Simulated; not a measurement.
Terminations of the (100) surface of rock-salt TaC, measured from the surface 'clean 1x1'. Atoms come from or go to: Ag: fcc Ag, C: graphite, Mg: hcp Mg, Mo: bcc Mo, O: ½ O2(g), Ru: hcp Ru, Sc: hcp Sc, Ta: bcc Ta, Ti: hcp Ti, V: bcc V, W: bcc W, Y: hcp Y. ΔE is the energy of forming the row's surface from that one (negative: more stable at these reservoirs); the vacuum level's shift is aligned on the shared bottom. No zero-point or thermal terms. These are constructed structures in small cells; real faces may alloy, dewet or reconstruct in larger ones, and not all known structures of the face are among them. Slabs of six TaC planes (about 14 Å thick only where a metal layer is added on top), Fermi-Dirac smearing of 0.1 eV. Bottom of the slabs: a bare face, its two planes held. Relaxed from the named starts with such symmetry as they have, on meshes of like density; energies extrapolated to zero smearing; no spin-orbit coupling, no U. Spin-polarised runs, if any, are marked in brackets, and their order is one that fits the cell; the others ran without spin. A dash marks a value that is undefined for that row (no clear gap, or no work function of a gapped slab) or was not read reliably on its mesh.

Calculation: PBE (plane waves to 420 eV, PAW).

```csv
surface,atoms added per 1x1,ΔE per 1x1 (eV),shift of the vacuum level (eV),work function (eV)
"top plane replaced by VO [spin, 1.8 μB a cell]","-1 C, +1 O, -1 Ta, +1 V",-2.16,-0.99,2.71
"Y on half the Ta sites of the top plane, c(2x2)","-0.5 Ta, +0.5 Y",0.14,-1.27,2.43
"a layer of W, one atom over each C",+1 W,…,0.56,4.25
Mo on all Ta sites of the top plane,"+1 Mo, -1 Ta",1.51,0.51,4.21
Ru on all Ta sites of the second plane,"+1 Ru, -1 Ta",2.50,0.47,4.23
Ru on all Ta sites of the top plane,"+1 Ru, -1 Ta",3.34,1.10,4.84
Mg on all Ta sites of the second plane,"+1 Mg, -1 Ta",…,0.73,4.49
Ti on all Ta sites of the top plane,"-1 Ta, +1 Ti",…,0.34,4.05
"O on half the C sites of the top plane, c(2x2)","-0.5 C, +0.5 O",-0.98,-0.13,3.55
"Sc on half the Ta sites of the top plane, c(2x2)","+0.5 Sc, -0.5 Ta",-0.26,-0.19,3.52
W on all Ta sites of the second plane,"-1 Ta, +1 W",…,0.20,3.90
"a layer of Ag, one atom over each C",+1 Ag,…,0.87,4.59
```

**Question.** Complete the blanks.

**Answer.** 
- a layer of W, one atom over each C, ΔE per 1x1 (eV): 1.95
- Mg on all Ta sites of the second plane, ΔE per 1x1 (eV): 2.22
- Ti on all Ta sites of the top plane, ΔE per 1x1 (eV): -0.39
- W on all Ta sites of the second plane, ΔE per 1x1 (eV): 1.70
- a layer of Ag, one atom over each C, ΔE per 1x1 (eV): 0.41
